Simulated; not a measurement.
## Short convergence ladders for BiSb (R3m, 2 atoms in the cell)

```
BiSb
1.0
    2.21516     1.27893     3.95527
   -2.21516     1.27893     3.95527
    0.00000    -2.55785     3.95527
Sb Bi
1 1
Direct
  0.77224   0.77224   0.77224
  0.23196   0.23196   0.23196
```

Base method: PBEsol, default PAW files made with PBE (plane waves).

Base settings: basis.ecutwfc = 420 eV; kpoints.mp_grid.grid = 7 7 7; hamiltonian.xc = pbesol; hamiltonian.pseudopotentials = {kind: paw} (the program's default PAW files); scf.occupations.method = fermi_dirac; scf.occupations.width = 0.1 eV.

The count of work is k-points × plane waves × bands × iterations; it is no time. Core times come from one kind of shared machine, to one figure; runs under 30 s give none.

**The cutoff for other potential files**

Level: DFT, PBEsol, plane waves, harder PAW files (source: dft) made with PBE.

In this ladder: hamiltonian.pseudopotentials = {kind: paw, source: dft}.

The second cell is the first with its lattice scaled by 0.98.

The mesh stays at the base's, so the ladder's end is converged at best in this setting alone.

The first pressure column holds the program's estimate of the finite-basis (Pulay) stress, which hides part of the cutoff error; the other is without it.

Only quantities that move along the ladder and can be compared are tabulated.

| basis.ecutwfc | free energy less the last step's (meV/atom) | energy of the compressed cell less the first (meV/atom) | pressure (GPa) | pressure without the Pulay estimate (GPa) | largest difference of a force vector from the last step's (eV/Å) | count of work / last |
|---|---|---|---|---|---|---|
| 225 eV | 25220.53 | -64.96 | -0.34 | -626.94 | 0.528 | 0.13 |
| 275 eV | 4244.01 | 27.03 | 0.00 | -135.75 | 0.001 | 0.14 |
| 350 eV | 230.29 | 17.30 | -0.27 | -11.03 | 0.000 | 0.21 |
| 425 eV | 6.18 | 17.55 | -0.24 | -0.70 | 0.000 | 0.27 |
| 500 eV | 0.25 | 17.61 | -0.23 | -0.24 | 0.000 | 0.35 |
| 600 eV | 0.18 | 17.61 | -0.23 | -0.23 | 0.000 | 0.47 |
| 750 eV | 0.06 | 17.61 | -0.23 | -0.24 | 0.000 | 0.65 |
| 1000 eV | 0.00 | 17.61 | -0.23 | -0.23 | 0.000 | 1.0 |

Coarsest basis.ecutwfc that holds the pressure within 0.1 GPa of the last step, with all finer ones: 350 eV, at 0.21 of the last step's count of work; the step before is off by 0.24 GPa.

Coarsest basis.ecutwfc that holds the forces within 0.005 eV/Å of the last step, with all finer ones: 275 eV, at 0.14 of the last step's count of work; the step before is off by 0.53 eV/Å.

Coarsest basis.ecutwfc that holds the pressure without the Pulay estimate within 1 GPa of the last step, with all finer ones: 425 eV, at 0.27 of the last step's count of work; the step before is off by 11 GPa.

The energy difference between the two cells stays within 1 meV/atom of the last step's from 350 eV on, the total only from 500 eV on: much of the error is common to both cells and cancels.

At the lowest cutoff the pressure without the Pulay estimate lies 627 GPa under the last step's, the usual sign of Pulay stress in an incomplete plane-wave basis.

**The relaxed cell against the cutoff**

On BiSb (R3m, 2 atoms in the cell): atoms on their sites.

In this ladder: relax = cell and atoms.

The mesh stays at the base's, so the ladder's end is converged at best in this setting alone.

Only quantities that move along the ladder and can be compared are tabulated.

| basis.ecutwfc | relaxed volume (Å³/atom) | relaxation steps | core time / last (rough) |
|---|---|---|---|
| 295 eV | 32.257 | 29 | 0.9 |
| 355 eV | 32.189 | 8 | 0.3 |
| 420 eV | 32.187 | 7 | 0.4 |
| 505 eV | 32.187 | 7 | 0.5 |
| 630 eV | 32.186 | 7 | 0.7 |
| 840 eV | 32.172 | 7 | 1 |

Coarsest basis.ecutwfc that holds the relaxed volume within 0.032 Å³/atom of the last step, with all finer ones: 355 eV, at about 0.3 of the last step's time; the step before is off by 0.085 Å³/atom.

At the lowest cutoff the cell relaxes to a volume 0.3 % larger than at the highest. The program relaxes on a stress corrected for the finite basis.

On the base run: the starting cell comes from a database of computed structures (which also holds hypothetical and non-ambient phases and stackings), without a prior relaxation at this level. Its lattice was rescaled by up to half a per cent. One atom was moved a little off its site on purpose. A gap is left out here, as mesh or smearing make it unsure.

Left out of this page: 2 runs of the series stopped by limits of time or memory.

Keys are those of the program.
